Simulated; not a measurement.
# A computed series for KCl: response to strain

Consider KCl in the rock salt structure (space group Fm-3m, No. 225; a = 6.2427 Å). Axes: x, y, z lie along the cube axes.

Strains are applied to the cell and any free atomic positions relax; under biaxial strain the out-of-plane vector relaxes too.

Computed with PBEsol/PAW, no spin-orbit coupling.

| case | out-of-plane strain | band gap |
|---|---|---|
| base | – | 5.10 eV |
| biaxial strain −2.08 %, plane normal [111], relaxed out of plane | +2.16 % | 5.13 eV |
| biaxial strain −1.67 %, plane normal [111], relaxed out of plane | … | 5.13 eV |
| biaxial strain −1.25 %, plane normal [111], relaxed out of plane | +1.32 % | 5.12 eV |
| biaxial strain −0.83 %, plane normal [111], relaxed out of plane | +0.89 % | 5.12 eV |
| biaxial strain −0.42 %, plane normal [111], relaxed out of plane | +0.47 % | 5.11 eV |
| biaxial strain +0.42 %, plane normal [111], relaxed out of plane | … | 5.08 eV |
| biaxial strain +0.83 %, plane normal [111], relaxed out of plane | -0.84 % | 5.05 eV |
| biaxial strain +1.25 %, plane normal [111], relaxed out of plane | -1.29 % | … |
| biaxial strain +2.08 %, plane normal [111], relaxed out of plane | -2.19 % | … |

### Question
Complete the table.

### Answer

- biaxial strain −1.67 %, plane normal [111], relaxed out of plane, out-of-plane strain: +1.75 %
- biaxial strain +0.42 %, plane normal [111], relaxed out of plane, out-of-plane strain: -0.41 %
- biaxial strain +1.25 %, plane normal [111], relaxed out of plane, band gap: 5.03 eV
- biaxial strain +2.08 %, plane normal [111], relaxed out of plane, band gap: 4.98 eV

No phonon test of stability was made.
